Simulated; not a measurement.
The parent structure is FeSi (space group P2_13, No. 198; a = 4.4480 Å; non-magnetic). Axes: x, y, z lie along the cube axes.

Structures relaxed with PBE (PAW; 420 eV plane waves; without spin-orbit coupling).

Base:

Simulated powder pattern, Cu Kα, λ = 1.54184 Å (kinematic, ideal powder, no thermal factors, no anomalous dispersion; the 10 strongest lines at most, above 2 %, up to 2θ = 90°):

```tsv
2θ (°)	I/Imax (%)	hkl
28.38	20	(110)
34.94	15	(111)
40.56	5.8	(200)
45.60	100	(210)
50.24	50	(211)
62.66	3.5	(221)
70.18	11	(311)
77.35	6.3	(302)
80.86	27	(312)
87.78	7.7	(400)
```

The change: tensile biaxial strain of 0.54 % in the plane normal to [110], as in epitaxy on a mismatched substrate; the out-of-plane cell vector and the atoms relax.

After the change:

Simulated powder pattern, Cu Kα, λ = 1.54184 Å (kinematic, ideal powder, no thermal factors, no anomalous dispersion; the 10 strongest lines at most, above 2 %, up to 2θ = 90°):

| 2θ (°) | I/Imax (%) | hkl |
|---|---|---|
| 28.28 | 27 | (011) |
| 34.75 | 15 | (1 -1 1) |
| 45.39 | 100 | (102) |
| 45.51 | 66 | (021) |
| 45.72 | 33 | (210) |
| 49.95 | 17 | (1 -1 2) |
| 49.99 | 33 | (2 -1 1) |
| 50.11 | 16 | (112) |
| 50.30 | 32 | (121) |
| 80.36 | 18 | (1 -2 3) |

The indices refer to the base's conventional cell; one index is shown for lines that coincide. The space group is now P2_1 (No. 4).

Whether these cells are dynamically stable was not tested. Seeded moments were not kept for the base. The final runs are not spin-polarised.
